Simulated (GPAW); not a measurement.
A zone-centre phonon calculation of MgS (F-43m, 2 atoms in the cell) with GPAW. This is the zinc-blende form; the stable form of MgS is rock salt.

Level of theory: LDA (Perdew-Wang 92), GPAW PAW datasets LDA (gpaw-data 1.0.1) (plane waves; GPAW).

```
CELL_PARAMETERS angstrom
      0.00000     2.84729     2.84729
      2.84729     0.00000     2.84729
      2.84729     2.84729     0.00000
ATOMIC_POSITIONS crystal
  Mg 0.00000 0.00000 0.00000
  S  0.75000 0.75000 0.75000
```

Reference input (self-consistent single point, DFT LDA (Perdew-Wang 92), plane waves, GPAW PAW datasets LDA (gpaw-data 1.0.1)): mode = pw; ecut = 850 eV; xc = LDA; kpts = 5 5 5; mesh shift (steps) = 0 0 0; occupations.name = fermi-dirac; occupations.width = 0 eV; nbands = -4; convergence.density = 1e-05 e/electron; convergence.energy = 1e-05 eV/electron; convergence.bands = -2; symmetry.symmorphic = false. This run's input differs from it in these lines:

```diff
@@ -2,2 +2,3 @@
 from ase.units import GPa
+from ase.vibrations import Vibrations
 from gpaw import GPAW
@@ -12,3 +13,3 @@
 
-calc = GPAW(mode={'name': 'pw', 'ecut': 850},
+calc = GPAW(mode={'name': 'pw', 'ecut': 595},
             xc='LDA',
@@ -18,3 +19,3 @@
             convergence={'density': 1e-05, 'energy': 1e-05, 'bands': -2},
-            symmetry={'symmorphic': False, 'tolerance': 0.0005},
+            symmetry={'point_group': False},
             maxiter=120,
@@ -32 +33,6 @@
 
+vib = Vibrations(atoms, delta=0.02)
+vib.run()
+vib.summary()
+frequencies = vib.get_frequencies()
+
```

Output, abridged:

```
     iter     time        total  log10-change:
                         energy   eigst   dens
iter:   1 --:--:--    -9.865606   +0.65
iter:   2 --:--:--    -9.788229   -0.16  -1.08
iter:   3 --:--:--    -9.438780   -0.61  -1.12
iter:   4 --:--:--    -9.430417   -1.30  -1.45
iter:   5 --:--:--    -9.454497   -1.82  -1.53
iter:   6 --:--:--    -9.425326   -2.16  -1.78
iter:   7 --:--:--    -9.425406   -3.02  -2.95
iter:   8 --:--:--    -9.425277c  -4.00  -3.02
iter:   9 --:--:--    -9.425279c  -4.45  -3.25
iter:  10 --:--:--    -9.425278c  -5.13  -3.22
iter:  11 --:--:--    -9.425260c  -5.98  -3.22
iter:  12 --:--:--    -9.425247c  -5.94  -3.40
iter:  13 --:--:--    -9.425247c  -7.00  -4.07
iter:  14 --:--:--    -9.425247c  -7.90c -4.21
iter:  15 --:--:--    -9.425247c  -7.33  -4.21
iter:  16 --:--:--    -9.425247c  -8.18c -4.52
iter:  17 --:--:--    -9.425247c  -8.51c -4.53
iter:  18 --:--:--    -9.425247c  -7.77c -4.72
iter:  19 --:--:--    -9.425247c  -8.67c -4.86
iter:  20 --:--:--    -9.425247c  -9.24c -5.11c
Converged after 20 iterations.

Dipole moment: (2.589569, 2.589569, 2.589569) |e|*Ang

Energy contributions relative to reference atoms: (reference = -16251.813960)

Kinetic:         +5.492321
Potential:       -5.183434
External:        +0.000000
XC:              -9.719748
Entropy (-ST):   +0.000000
Local:           -0.014386
SIC:             +0.000000
--------------------------
Free energy:     -9.425247
Extrapolated:    -9.425247

Showing only first 2 kpts
 Kpt  Band  Eigenvalues  Occupancy
  0     6      1.44136    2.00000
  0     7      1.44136    2.00000
  0     8      4.53982    0.00000
  0     9      9.14061    0.00000

  1     6      1.31837    2.00000
  1     7      1.31837    2.00000
  1     8      5.81109    0.00000
  1     9      8.86078    0.00000

Fermi level: 2.99059

Gap: 3.098 eV
Transition (v -> c):
   [... lines left out ...]
Atomic positions and initial magnetic moments
Free energy:     -9.424235
Fermi level: 3.00304
Gap: 3.073 eV
Atomic positions and initial magnetic moments
Free energy:     -9.424235
Fermi level: 3.00302
Gap: 3.073 eV
Atomic positions and initial magnetic moments
Free energy:     -9.424235
   [... lines left out ...]
No difference between direct/indirect transitions

Forces in eV/Ang:
  0 Mg    0.00000    0.00000    0.10102
  1 S    -0.00000    0.00000   -0.10309

---------------------
  #    meV     cm^-1
---------------------
  0    2.2i     17.8i
  1    3.3      26.9
  2    4.7      37.7
  3   39.1     315.6
  4   39.2     316.1
  5   39.2     316.5
---------------------
Zero-point energy: 0.063 eV
```

The run converged in 20 iterations. GPAW prints stress with tension positive. 

Summary of the result:
- Zone-centre frequencies (cm⁻¹; negative means imaginary) = -18, 27, 38, 316, 316, 317

The first three are the acoustic modes, which are zero in exact arithmetic. Their departure from zero, the imaginary value included, is numerical error in the forces and no sign of an instability. The other three are the transverse optical frequency: displacements repeated in every cell leave out the long-range field that raises the longitudinal mode in a polar crystal.

At such cutoffs GPAW's stress carries a finite-basis (Pulay) error, which enters relaxed cells too; its log prints stress with tension positive.

The starting cell comes from a database of computed structures (which also holds hypothetical and non-ambient phases and stackings), without a prior relaxation at this level. Its lattice was rescaled by up to half a per cent. The log's line on a gap gives a spacing of levels on this mesh, which the program prints for metals too.

Cost on one core of a shared machine: roughly 3 min.
